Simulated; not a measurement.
## Response to strain in Au

The reference is Au in the fcc (Cu type) structure (space group Fm-3m, No. 225; relaxed with 0.1 eV smearing).

```xyz
1
Lattice="0.0000 2.0789 2.0789 2.0789 0.0000 2.0789 2.0789 2.0789 0.0000" Properties=species:S:1:pos:R:3 pbc="T T T"
Au     0.0000     0.0000     0.0000
```

Cartesian axes are those of the cell as printed.

Strains are applied to the cell and any free atomic positions relax; under biaxial strain the out-of-plane vector relaxes too; under stress the whole cell relaxes.

Levels (PAW): PBE (420 eV, scalar-relativistic without spin-orbit coupling); r2SCAN (500 eV, no spin-orbit coupling).

The base cell above is that of PBE; each level relaxes its own structures.

Notes on the quantities. energy relative to the base: free energy F.

```json
[
 {"case": "biaxial strain −3.74 %, plane normal [001], relaxed out of plane", "energy relative to the base, PBE": "+14 meV/atom", "energy relative to the base, r2SCAN": "___"},
 {"case": "biaxial strain −1.16 %, plane normal [001], relaxed out of plane", "energy relative to the base, PBE": "+0.8 meV/atom", "energy relative to the base, r2SCAN": "___"},
 {"case": "biaxial strain −0.93 %, plane normal [001], relaxed out of plane", "energy relative to the base, PBE": "+0.5 meV/atom", "energy relative to the base, r2SCAN": "+0.5 meV/atom"},
 {"case": "isotropic strain +5.51 %", "energy relative to the base, PBE": "+163 meV/atom", "energy relative to the base, r2SCAN": "+176 meV/atom"},
 {"case": "uniaxial strain ε_yy = +0.91 %", "energy relative to the base, PBE": "+0.7 meV/atom", "energy relative to the base, r2SCAN": "+0.7 meV/atom"},
 {"case": "uniaxial strain ε_yy = +2.13 %", "energy relative to the base, PBE": "+3.6 meV/atom", "energy relative to the base, r2SCAN": "___"},
 {"case": "uniaxial strain ε_zz = −1.00 %", "energy relative to the base, PBE": "+0.9 meV/atom", "energy relative to the base, r2SCAN": "+0.9 meV/atom"},
 {"case": "uniaxial stress, 1 GPa compression along z", "energy relative to the base, PBE": "+3.5 meV/atom", "energy relative to the base, r2SCAN": "+3.6 meV/atom"},
 {"case": "strain tensor (xx, yy, zz, yz, xz, xy) = (−1.44, −0.47, +0.59, +0.46, −0.51, +0.21) %", "energy relative to the base, PBE": "+1.9 meV/atom", "energy relative to the base, r2SCAN": "___"},
 {"case": "strain tensor (xx, yy, zz, yz, xz, xy) = (+0.59, −2.35, +1.10, +0.43, −1.07, +0.74) %", "energy relative to the base, PBE": "+2.0 meV/atom", "energy relative to the base, r2SCAN": "+1.9 meV/atom"},
 {"case": "uniaxial stress, 5 GPa tension along x", "energy relative to the base, PBE": "+23 meV/atom", "energy relative to the base, r2SCAN": "___"}
]
```

Question: Complete the table.

Answer: 
- biaxial strain −3.74 %, plane normal [001], relaxed out of plane, energy relative to the base, r2SCAN: +13 meV/atom
- biaxial strain −1.16 %, plane normal [001], relaxed out of plane, energy relative to the base, r2SCAN: +0.8 meV/atom
- uniaxial strain ε_yy = +2.13 %, energy relative to the base, r2SCAN: +3.9 meV/atom
- strain tensor (xx, yy, zz, yz, xz, xy) = (−1.44, −0.47, +0.59, +0.46, −0.51, +0.21) %, energy relative to the base, r2SCAN: +1.9 meV/atom
- uniaxial stress, 5 GPa tension along x, energy relative to the base, r2SCAN: +22 meV/atom

The two levels differ most at the isotropic strain of +5.51 % (163 against 176 meV/atom). Near ties aside, they put the cases in the same order.

Beyond what the load breaks, stability against distortions was not tested.
